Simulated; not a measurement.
Substrate model: Si(100) 2x1 dimer surface, one row of 4 dimers, 5 layers, bottom layer H-capped and fixed, every top atom capped by H; cell 7.7 x 15.3 Å; two neighbouring H replaced by OH; about 5 Å thick over the host's atoms, 24 atoms held; the lower dihydride is canted and the layers over it are shifted sideways by a few tenths of an Å, alike in all states. These are PBE-D3(BJ) (plane waves to 420 eV, PAW) values and carry that method's errors. k mesh 2 x 1 x 1. The slab states were run without spin polarisation. No Hubbard U. Results hold for this slab, coverage and mesh. All energies are electronic energies at 0 K, without vibrations. Each state was relaxed from one prepared geometry.

End state of this step: TiF4, bound to one O-H group, takes the H of a neighbouring group, which it binds too. Ti binds O(64) and, across the cell edge along x, the periodic image of O(62), so it links neighbouring dimer rows. Atoms near the product:

```csv
atom,x (Å),y (Å),z (Å)
Si(32),1.671,8.315,7.580
Si(34),4.081,8.302,7.575
H(60),1.135,12.119,9.013
H(61),4.610,12.127,9.018
O(62),4.707,8.252,9.186
H(63),4.095,8.687,9.849
O(64),1.043,8.339,9.166
H(65),2.042,8.903,10.140
Ti(a0),-0.813,8.322,9.505
F(a1),-1.002,9.986,8.841
F(a2),-0.967,6.777,8.578
F(a3),-0.926,8.226,11.260
F(a4),2.810,9.257,10.659
```

Question: What energy does it take to move HF into the gas, one a cell, with the surface relaxed behind it, and what are its closest contacts before it leaves?

Answer: 0.69 eV. Its closest contacts to the rest of the cell: H(65)...O(64) 1.50 Å, F(a4)...H(63) 1.62 Å, H(65)...H(63) 2.08 Å.

Here TiF4 is the monomer.
